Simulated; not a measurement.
Pressure series in SrCl2

The parent structure is SrCl2 in the fluorite structure (space group Fm-3m, No. 225; a = 7.041 Å).

Cell and atoms are relaxed at each pressure.

The values are results of DFT with PBE, PAW potentials and a 420 eV plane-wave cutoff, scalar-relativistic without spin-orbit coupling, not measurements.

Computed cases, in order: pressure −2 GPa; pressure −1 GPa; 0 GPa (base); pressure 0.3 GPa; pressure 0.7 GPa; pressure 1.5 GPa; pressure 3 GPa; pressure 5 GPa; pressure 7.5 GPa; pressure 10 GPa.

Question: Between which two neighbouring cases does the gap turn between direct and indirect?

Answer: Between pressure 1.5 GPa (5.39 eV, indirect, X → Γ) and pressure 3 GPa (5.48 eV, direct at X). The whole series: pressure −2 GPa: 4.98 eV, indirect, X → Γ; pressure −1 GPa: 5.12 eV, indirect, X → Γ; 0 GPa (base): 5.24 eV, indirect, X → Γ; pressure 0.3 GPa: 5.27 eV, indirect, X → Γ; pressure 0.7 GPa: 5.31 eV, indirect, X → Γ; pressure 1.5 GPa: 5.39 eV, indirect, X → Γ; pressure 3 GPa: 5.48 eV, direct at X; pressure 5 GPa: 5.45 eV, direct at X; pressure 7.5 GPa: 5.41 eV, direct at X; pressure 10 GPa: 5.37 eV, direct at X.

Load acts through the strain it causes; cell and atoms are relaxed under it. Stability against distortions was not tested. No other phases were tried under pressure.
